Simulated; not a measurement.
CoSn (1 0 0) on alpha cristobalite (1 0 1) (film strained to the substrate, faces as cut)

A periodic stack without vacuum, CoSn (1 0 0) on alpha cristobalite (1 0 1) (film strained to the substrate, faces as cut): substrate slab O26Si12, film Co8Sn12, surface cells [[0, 1], [-1, 0]] and [[0, 2], [-1, 0]], film strained by -4.0 and +3.1 %, faces O/O and Sn/Sn as cut (like faces can put a slab off its formula).

The start was prepared with a machine-learned potential, and the result is one local minimum, with the in-plane cell held and forces under 0.04 eV/Å; the film can end far from its bulk form.

These are PBE (plane waves to 420 eV, PAW) values and carry that method's errors. Spin–orbit coupling is left out; the runs are not spin-polarised. Its k-point mesh 3×5×1, Fermi–Dirac width 0.05 eV.

```
Property                                                                                  Result
-------------------------------------------------------------------------------  ---------------
interface area                                                                           44.4 Å²
period                                                                                   23.36 Å
gaps between the outermost planes at the two interfaces                          1.22 and 1.06 Å
O–Sn contacts across the interfaces within 1.22 times the sum of covalent radii   4, mean 2.03 Å
```

```xyz
58
Lattice="8.7265 -0.0061 -0.2830 -0.0020 5.0803 -0.1700 3.6286 -0.7750 23.2905" Properties=species:S:1:pos:R:3 pbc="T T T"
O      4.0810     0.1832     0.7493
O      6.6030     3.4057     0.7631
Si     4.7462     3.1767     3.5535
Si     9.2069     0.6271     2.7536
Si     3.5608     0.5869     2.2410
Si     7.4183     3.1143     2.1347
O      6.3690     3.0684     3.3903
O      4.0060     2.1189     2.5698
O      0.6578     1.0567     4.5884
O      4.2012    -0.4075     3.3686
O      8.5565     4.2273     2.4558
O      4.3826     2.8453     5.0939
O      8.2038     1.6758     1.9863
O      1.9227     0.5657     2.2719
Si     1.8889     3.7417     7.4421
Si     6.5481     0.4924     7.4093
Si     9.3193     1.1183     5.9304
Si     4.8108     2.9987     6.6557
O      3.4785     3.4080     7.4844
O      9.7499     2.6165     6.3660
O      7.0378     0.5039     8.9653
O     10.3861     0.0700     6.5633
O      5.9847     4.1024     6.8416
O     10.0978     3.8516     8.6962
O      5.3559     1.5750     7.2053
O      7.8055     0.8116     6.4320
Si     7.7792     3.3588    11.6713
Si     3.5208     0.9754    11.2872
Si     6.4990     0.7899    10.4788
Si    10.5751     3.4519    10.2040
O      9.2784     3.0799    11.1015
O      6.7602     2.3391    10.9006
O      3.8044     1.5543    12.7725
O      7.3129    -0.1758    11.5254
O      2.5744     4.7281    11.1983
O      7.7637     3.1495    13.2803
O      2.8133     2.1486    10.3942
O      4.8999     0.5128    10.5387
Co    10.1909     1.3711    15.9314
Co     5.8044     1.3636    16.0901
Sn     3.6179     1.3053    14.7476
Sn     7.9091     1.5225    14.5556
Sn     3.6943     1.4161    17.7843
Sn     8.0349     1.4080    17.6555
Sn    10.1330     3.9033    15.9068
Sn     5.8361     3.8975    16.0776
Co    10.3664     4.0531    20.6078
Co     5.8523     4.0392    20.5451
Co    10.2244     0.1461    18.3144
Co     5.9048     0.1471    18.4797
Co    10.2321     2.7071    18.2414
Co     5.9012     2.7066    18.4099
Sn     3.6903     4.0027    19.1895
Sn     8.1210     4.0039    19.2651
Sn     3.9981     4.0992    22.2265
Sn     9.2746     3.8889    22.7799
Sn    10.4701     1.4964    20.5115
Sn     5.9430     1.5012    20.7476
```
